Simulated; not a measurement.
## Defect calculation: S vacancy (V_S) in CaS (Fm-3m)

Level of theory: PBE, PAW (plane waves to 420 eV). A supercell of 64 sites (2×2×2 repeats of a cell of 8 atoms) was used; the energies come from a 2×2×2 shifted sampling of its zone. Site at the start: the S site. Energies of charged states are corrected for periodic images (point charge plus alignment at distant sites). Dielectric constants: PBE linear response of the host. Host gap at this level: 2.38 eV. A cell of this size leaves errors of a few tenths of an eV. PBE underestimates the host's gap, which shifts levels and can delocalise carriers. Spin–orbit coupling is left out. Each state is the lowest found from its start.

Formation energies E_f are given with the Fermi level at the valence-band maximum. Chemical conditions: Ca-rich (Δμ(S) = -4.35 eV; only phases computed here count, gases as isolated molecules at 0 K); S-rich (Δμ(S) = 0.00 eV; only phases computed here count, gases as isolated molecules at 0 K). Reference phases: S: S8 molecule in a box.

Charges with a result: +2, +1, 0, −1. Others weren't obtained, and one of them could lie lower, also by skipping a charge.

```json
[
 {"charge": "+2", "moment (μB)": "not spin-polarised", "point group": "Oh", "largest move off a lattice site (Å)": "0.20", "image correction with alignment (eV)": "0.28", "E_f, Ca-rich (eV)": "-2.73", "E_f, S-rich (eV)": "1.62"},
 {"charge": "+1", "moment (μB)": "1.0", "point group": "Oh", "largest move off a lattice site (Å)": "0.10", "image correction with alignment (eV)": "0.00", "E_f, Ca-rich (eV)": "-1.67", "E_f, S-rich (eV)": "2.68"},
 {"charge": "0", "moment (μB)": "not spin-polarised", "point group": "Oh", "largest move off a lattice site (Å)": "0.01", "image correction with alignment (eV)": "0.00", "E_f, Ca-rich (eV)": "0.44", "E_f, S-rich (eV)": "4.79"},
 {"charge": "−1*", "moment (μB)": "fractional", "point group": "–", "largest move off a lattice site (Å)": "0.01", "image correction with alignment (eV)": "–", "E_f, Ca-rich (eV)": "–", "E_f, S-rich (eV)": "–"}
]
```

* At this level the carrier isn't localised at the defect: at charge −1 electrons occupy the conduction band. Such a state is shallow or no state of the defect, and this cell gives it no level.

Point groups are those of the whole cell at tolerances of 0.03 and 0.1 Å ("near" where only the looser one holds); none is given for unsettled states.

Starting moments that weren't kept: charge −1 began with 1 μB and ended with 0.1.

Transition levels above the valence-band maximum: ε(+2/+1) = 1.07 eV; ε(+1/0) = 2.11 eV. On the lower envelope of the bound states, inside the gap: (+2/+1) at 1.07 eV; (+1/0) at 2.11 eV.

All states together cost about 2.3 core-hours (a rough figure).
